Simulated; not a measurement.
Start of a relaxation of wurtzite GaN (0 0 1) on wurtzite ZnO (0 0 1) (film strained to the substrate, faces as cut), prepared with a machine-learned potential:

```yaml
crystal:
  lattice:
    - [3.27949, 0.00000, -0.04303]
    - [1.63974, 2.84012, -0.04436]
    - [0.40768, 0.22080, 31.28574]
  atoms:
    - { symbol: Zn, position: [0.14755, 0.38200, 0.04948] }
    - { symbol: Zn, position: [0.52961, 0.68059, 0.13494] }
    - { symbol: O, position: [0.19497, 0.34805, 0.11203] }
    - { symbol: O, position: [0.48006, 0.71610, 0.02607] }
    - { symbol: Zn, position: [0.24027, 0.32178, 0.22038] }
    - { symbol: Zn, position: [0.57374, 0.66496, 0.30551] }
    - { symbol: O, position: [0.23977, 0.33166, 0.28354] }
    - { symbol: O, position: [0.57200, 0.65599, 0.19786] }
    - { symbol: Zn, position: [0.20549, 0.35599, 0.39069] }
    - { symbol: Zn, position: [0.49600, 0.71556, 0.47656] }
    - { symbol: O, position: [0.16472, 0.38080, 0.45395] }
    - { symbol: O, position: [0.53914, 0.68873, 0.36879] }
    - { symbol: Ga, position: [0.80357, 0.05843, 0.55852] }
    - { symbol: Ga, position: [0.46165, 0.73525, 0.63951] }
    - { symbol: N, position: [0.79577, 0.06749, 0.62224] }
    - { symbol: N, position: [0.47140, 0.72449, 0.54103] }
    - { symbol: Ga, position: [0.79682, 0.06697, 0.72069] }
    - { symbol: Ga, position: [0.46713, 0.72707, 0.80175] }
    - { symbol: N, position: [0.80024, 0.06080, 0.78380] }
    - { symbol: N, position: [0.46336, 0.73375, 0.70289] }
    - { symbol: Ga, position: [0.80158, 0.06014, 0.88287] }
    - { symbol: Ga, position: [0.47313, 0.72760, 0.96312] }
    - { symbol: N, position: [0.80613, 0.06114, 0.94684] }
    - { symbol: N, position: [0.46790, 0.72666, 0.86497] }
```

These are PBE (plane waves to 420 eV, PAW) values and carry that method's errors. Spin–orbit coupling is left out; the runs are not spin-polarised. Its k-point mesh 8×8×1, Fermi–Dirac width 0.05 eV.

Held fixed: cell quantities a, b, gamma; free forces relaxed under 0.04 eV/Å.

Q: What does it relax into, and how much energy is released?

A: The energy falls by 0.108 eV, and the end has space group Cm.

```yaml
crystal:
  lattice:
    - [3.27949, 0.00000, -0.04288]
    - [1.63976, 2.84013, -0.04297]
    - [0.41264, 0.23748, 31.55796]
  atoms:
    - { symbol: Zn, position: [0.16596, 0.37481, 0.05125] }
    - { symbol: Zn, position: [0.50128, 0.70685, 0.13589] }
    - { symbol: O, position: [0.16792, 0.37355, 0.11295] }
    - { symbol: O, position: [0.49921, 0.70817, 0.02796] }
    - { symbol: Zn, position: [0.16952, 0.37259, 0.22046] }
    - { symbol: Zn, position: [0.50308, 0.70588, 0.30503] }
    - { symbol: O, position: [0.16973, 0.37256, 0.28242] }
    - { symbol: O, position: [0.50278, 0.70593, 0.19776] }
    - { symbol: Zn, position: [0.16853, 0.37341, 0.38959] }
    - { symbol: Zn, position: [0.49989, 0.70802, 0.47494] }
    - { symbol: O, position: [0.16667, 0.37463, 0.45154] }
    - { symbol: O, position: [0.50185, 0.70671, 0.36702] }
    - { symbol: Ga, position: [0.83183, 0.04215, 0.55640] }
    - { symbol: Ga, position: [0.49797, 0.70914, 0.63844] }
    - { symbol: N, position: [0.83134, 0.04243, 0.62078] }
    - { symbol: N, position: [0.49858, 0.70879, 0.53879] }
    - { symbol: Ga, position: [0.83097, 0.04264, 0.72047] }
    - { symbol: Ga, position: [0.49759, 0.70930, 0.80249] }
    - { symbol: N, position: [0.83090, 0.04262, 0.78476] }
    - { symbol: N, position: [0.49768, 0.70930, 0.70274] }
    - { symbol: Ga, position: [0.83113, 0.04245, 0.88454] }
    - { symbol: Ga, position: [0.49827, 0.70879, 0.96609] }
    - { symbol: N, position: [0.83155, 0.04213, 0.94889] }
    - { symbol: N, position: [0.49778, 0.70915, 0.86678] }
```
